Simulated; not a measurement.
Start from HfN in the rock salt structure (space group Fm-3m, No. 225; a = 4.5482 Å; relaxed with 0.1 eV smearing). Axes: x, y, z lie along the cube axes.

(Cell as relaxed with PBE.)

Levels (PAW): PBE (420 eV, no spin-orbit coupling); PBEsol (420 eV, no spin-orbit coupling).

Each level relaxes its own structure.

```
base                      PBE    PBEsol
-------------------  --------  --------
volume per atom      11.76 Å³  11.40 Å³
lattice parameter a   4.548 Å   4.502 Å
band gap                 zero      zero
```

Modification: strain tensor (xx, yy, zz, yz, xz, xy) = (−0.70, −1.09, +0.28, +1.03, +1.44, −1.23) %, atoms relaxed at fixed cell.

```json
[
 {"quantity": "pressure (mean of the normal stresses, compression positive)", "PBE": "4.4 GPa", "PBEsol": "(withheld)"},
 {"quantity": "shortest interatomic distance", "PBE": "2.250 Å", "PBEsol": "(withheld)"},
 {"quantity": "energy relative to the base (free energy F)", "PBE": "+13 meV/atom", "PBEsol": "(withheld)"}
]
```

Q: Predict the PBEsol column.

A: 
- pressure (mean of the normal stresses, compression positive), PBEsol: 4.7 GPa
- shortest interatomic distance, PBEsol: 2.227 Å
- energy relative to the base (free energy F), PBEsol: +13 meV/atom

PBE's pressure lies 0.3 GPa below PBEsol's; PBE's shortest interatomic distance lies 0.023 Å above PBEsol's (1.0 %); the two agree on the energy relative to the base. Neither level is exact; PBEsol is the comparison here, not a measurement.

No phonon test of stability was made. All final runs are without spin polarisation. An odd electron count without spin: HfN.
